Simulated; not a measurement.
System: interstitial Pd in silicon (neutral cell). The step: Pd moves alone to another site; the atom moves 2.36 Å along (0.25, -0.25, -0.25) of the unit cell; the moving atom starts with neighbours 4 Si at 2.47, 6 Si at 2.75 Å and ends with 4 Si at 2.47, 6 Si at 2.75 Å. A PBE band (plane-wave PAW, a 2×2×2 k-point mesh shifted by half a step, 64 host sites, 27 SCF runs with any check of the saddle's order, static, no finite-size correction) gives a forward barrier of 0.19 eV. The saddle point's order was not checked, and it lies on a symmetry element of the cell, where a band can be held. The charge state is imposed; whether it is stable for some Fermi level was not computed. Sites that were not tried may lie lower.

Single points at the band's start and saddle point can refine it. Rough cost of one point, in units of the band's mean SCF on the same machine:

```tsv
Level	Cost of one point
PBE, a 3×3×3 k-point mesh shifted by half a step	about 4
r2SCAN at 500 eV, a 2×2×2 k-point mesh shifted by half a step	about 2
```

Which of these move the barrier by more than 0.1 eV, and how far does each move it?

Not one does. PBE, a 3×3×3 k-point mesh shifted by half a step: 0.00 eV; r2SCAN at 500 eV, a 2×2×2 k-point mesh shifted by half a step: -0.07 eV. Each functional is compared with PBE at the same k-points.

The program is an electronic-structure code.
